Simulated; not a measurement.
A geometry from early in the relaxation of the (0001) surface of trigonal Te in its 1x1 cell, outermost plane spacing 1.99 Å in the ideal cut.

```xyz
6
Lattice="4.3149 0.0000 0.0000 -2.1574 3.7368 0.0000 0.0000 0.0000 26.0000" Properties=species:S:1:pos:R:3 pbc="T T T"
Te    -1.5424     2.6715     8.0253
Te     0.6150     1.0653    10.0152
Te     3.0848     0.0000    12.0051
Te    -1.5424     2.6715    13.9949
Te     0.6150     1.0653    15.9848
Te     3.0848     0.0000    17.9747
```

Model: 6-atom slab, 9.9 Å thick at the start (thin: gaps and levels are the slab's own), 10x10x1 mesh, Fermi-Dirac 0.1 eV, dipole correction, one frame; start symmetry kept, larger cells not searched; no spin, no spin-orbit, no U.

### Question
Which of the free atoms feel forces over three tenths of the largest with PBE with D3(BJ) dispersion, and what are they?

### Answer


| atom | Fx (eV/Å) | Fy | Fz |
|---|---|---|---|
| Te3 | -0.55 | 0.05 | -0.81 |
| Te4 | 0.31 | -0.45 | 0.81 |
| Te1 | 0.08 | 0.17 | 0.77 |
| Te6 | 0.11 | 0.15 | -0.77 |
| Te2 | 0.30 | -0.11 | -0.49 |
| Te5 | -0.25 | 0.20 | 0.49 |
